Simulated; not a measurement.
## The (111) surface of rutile-type MgF2 in its 1x1 cell (cut with top plane Mg, bottom plane Mg), relaxed from an ideal cut (the real face may reconstruct), outermost plane spacing 0.89 Å in the ideal cut (one of several cuts of this face), with 1 Mg a cell over the bulk's ratio

The numbers are results of PBE (plane waves to 420 eV, PAW), not measurements.

Model: 31-atom slab, F20Mg11, 11.3 Å thick at the start, 5x5x1 mesh, Fermi-Dirac 0.025 eV, dipole correction, all atoms relaxed; held to the start's symmetry, so lower structures may exist; no spin (no spin-polarised run to compare, though such a face may carry moments), no spin-orbit, no U. The slab shows no gap on its mesh.

The work function of the top face is 3.69 eV, the ionisation potential (bulk valence edge below the top vacuum level) comes out as 9.55 eV and the energy released by relaxation comes out as 0.38 eV. The cost is about 10 core-minutes (a rough figure).
